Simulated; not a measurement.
# A computed series for Al2O3: point defects

The parent structure is a 20-atom supercell of Al2O3 in the corundum structure (space group R-3c, No. 167; a = 4.773 Å, c = 13.013 Å (hexagonal axes)) at its relaxed geometry.

One neutral defect a cell, atoms relaxed at fixed cell.

The values are results of PBEsol, no SOC, earlier PAW set, not measurements.

```tsv
variant	pressure	gap of the supercell	largest displacement of a host atom from its site in the perfect cell	total moment of the cell
perfect supercell	0.0 GPa	6.04 eV	–	–
O on a Al site (antisite)	6.9 GPa	0.21 eV	0.31 Å	1.0 μB
Zn on a Al site	5.8 GPa	zero	0.13 Å	1.0 μB
Cr on a Al site, unshaken start	3.8 GPa	2.44 eV	0.06 Å	3.0 μB
B on a Al site	-1.6 GPa	5.17 eV	0.28 Å	0.0 μB
```

The cell is small, so the values are those of an ordered compound at a high defect concentration; dilute-limit values will differ. The mesh was chosen for an insulator and is coarse for the gapless case. The Cr defect started from the unshaken sites of the host; the others started slightly shaken. The starting moment died away for B on a Al site. No Hubbard U is applied and the magnetic state is the run's own; other magnetic orders, which need larger cells, were not tried and can change the gap. Where the two band edges lie in opposite spin channels, the gap is a spin-flip gap.
